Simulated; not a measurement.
Base system: Ir in the fcc (Cu type) structure (space group Fm-3m, No. 225).

```
Ir
1.0
    0.00000     1.91524     1.91524
    1.91524     0.00000     1.91524
    1.91524     1.91524     0.00000
Ir
1
Direct
  0.00000   0.00000   0.00000
```

The other end (x = 1) is P in the fcc (Cu type) structure (space group Fm-3m, No. 225): 13.97 Å³/atom, gap zero; this end is hypothetical, since phosphorus is not fcc at ambient pressure. Mixing energies are taken against the two fcc ends, so they are not formation energies from the stable elements.

Computed with PBEsol, PAW, 420 eV (scalar-relativistic without spin-orbit coupling).

P replaces a fraction x of Ir; each row is one arrangement (x, atoms in the cell, starting space group or random), fully relaxed.

One change was made to it. Results:

```json
[
 {"quantity": "density", "base": "22.72 g/cm³", "after": "17.05 g/cm³"},
 {"quantity": "mixing energy (to 0.01 eV only: unlike meshes or grids)", "base": "–", "after": "-0.36 eV/atom"},
 {"quantity": "band gap", "base": "zero", "after": "zero"},
 {"quantity": "deviation of the volume from the linear (Vegard-type) interpolation", "base": "–", "after": "-3.8 %"}
]
```

Question: Which change produced these results?
A. x(P) = 0.333, 3 atoms, P-3m1
B. x(P) = 0.75, 4 atoms, C2/m
C. x(P) = 0.5, 4 atoms, C2/m
D. x(P) = 0.75, 4 atoms, I4/mmm

Answer: A, x(P) = 0.333, 3 atoms, P-3m1. For comparison, the mixing energy in the other runs: x(P) = 0.5, 4 atoms, C2/m gives -0.44 eV/atom; x(P) = 0.75, 4 atoms, I4/mmm gives -0.18 eV/atom; x(P) = 0.75, 4 atoms, C2/m gives -0.59 eV/atom.

Each run is one ordered arrangement in a small cell, which overstates ordering effects compared with a random alloy. No relaxation could lower the symmetry of its starting cell, though the C2/m cell at x(P) = 0.75 rose to R-3m; stability was not tested. No spin polarisation for Ir2P (odd electron count), IrP and IrP3.
